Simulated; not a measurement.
Consider CdSe in the zinc blende structure (space group F-43m, No. 216; a = 6.196 Å). Axes: x, y, z lie along the cube axes.

Method: plane-wave PAW DFT at the PBE level (unnamed code 420 eV), no spin-orbit coupling.

For the base:

```
Property   Result
--------  -------
Band gap  0.49 eV
```

Modification: a free-standing slab of 7 layers (14 atoms, 2 a layer) is cut normal to [110], with 15 Å of vacuum and the in-plane cell held at bulk.

Task: What happens to the excess energy per area of both faces, change of the spacing d23 from its bulk value of 2.191 Å, band gap and change of the spacing d12 from its bulk value of 2.191 Å?

Result: The excess energy per area of both faces (slab less bulk energy over the cell's area: twice a surface energy) amounts to 0.54 J/m²; the change of the spacing d23 from its bulk value of 2.191 Å comes out as +1.9 %; the band gap grows by 0.545 eV to 1.04 eV; the change of the spacing d12 from its bulk value of 2.191 Å amounts to -9.5 %.

The excess energy carries the mismatch between the slab's and the bulk's meshes. No phonon test of stability was made.
